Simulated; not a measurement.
Defect calculation: Ni interstitial in beta tin

Computed with PBE, PAW (plane waves to 420 eV). Cell and caveats: 32-site cell; 5×5×3 Γ-centred k-points; start: void with 5Sn nearest; no spin–orbit coupling; no Hubbard U; finite-size errors of tenths of an eV; the relaxation kept the symmetry of the starting site; relaxed from one start, so a lower configuration may exist.

Neighbours after relaxation, in Å: of the Ni atom: Sn 2.55, Sn 2.55, Sn 2.57, Sn 2.61, Sn 2.61, Sn 2.87, Sn 2.87.

Formation energies E_f are those of the neutral cell. Chemical conditions: impurity bounded by its compound with the host (Δμ(Ni) = -0.56 eV, bounded by Ni3Sn4 (C2/m); only phases computed here count, gases as isolated molecules at 0 K). Reference phases: Ni: fcc Ni, ferromagnetic.

The name describes the start; the neighbours show where the atoms ended.

```tsv
charge	moment (μB)	largest move off a lattice site (Å)	E_f, impurity bounded by its compound with the host (eV)
0	not spin-polarised	0.38	0.45
```
